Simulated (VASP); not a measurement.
GaN: energy against strain

GaN (zinc blende, F-43m, 11.120 Å³/atom and stress up to 0.18 GPa in the relaxed cell, cube axes along x, y and z) under an equal strain ε along x and y, with z held. LDA in VASP (plane waves, PAW), 600 eV, 12×12×12 Γ-centred mesh, Gaussian smearing 0.05 eV; ions are relaxed, or left where forces stay under 0.02 eV/Å, within the symmetry of each cell.

Here s stands for strain and y for E less E0.

```
strain (%)  E less E0 (meV/atom)
----------  --------------------
-3.00                          ?
-1.50                       7.22
-1.00                       3.18
-0.50                       0.79
0.00                        0.00
0.50                        0.75
1.00                        3.00
1.50                        6.70
```

The 7 complete rows are fitted with a parabola, y against s. Least squares gives y = -0.003 - 0.1400·s + 3.0943·s². Residuals (row less fit): 0.051, -0.051, -0.051, 0.003, 0.049, 0.049, -0.049; standard error 0.061 (degrees of freedom: 4). Twice the quadratic coefficient over the volume, 2 × 3.0943 meV × 10⁴ × 0.1602 / 11.120 Å³, is the elastic constants 2(C11 + C12) = 892 ± 8 GPa (± standard error of the fit, which holds the terms cut off).

Q: What does the fit predict for y at s = -3.00, and how far is the calculated value from it?

A: y = -0.003 - 0.1400 × (-3.0) + 3.0943 × (-3.0)² = 28.266 meV/atom. The calculation gives 29.83 meV/atom, 1.564 meV/atom above the prediction (5.2 % of the range of y in the table). The row lies outside the fitted rows, so this is an extrapolation. From the scatter of the fitted rows alone, a prediction at this place has a standard error of 0.234 meV/atom, so the miss is 6.7 times that.

A polynomial of degree 3 through the 12 other runs of the series gives 29.81 there, so most of the miss is curvature that the fit leaves out. GaN is here a metastable form; wurtzite is the usual one. Rows are the converged runs of the series near zero and its far end; series whose fitted rows scatter by over a few per cent of the range, as at a crossing or softening among them, aren't shown in this form, nor equations of state whose B0' disagrees with the runs' pressures. Most that stay on the fit to the last digits aren't either.
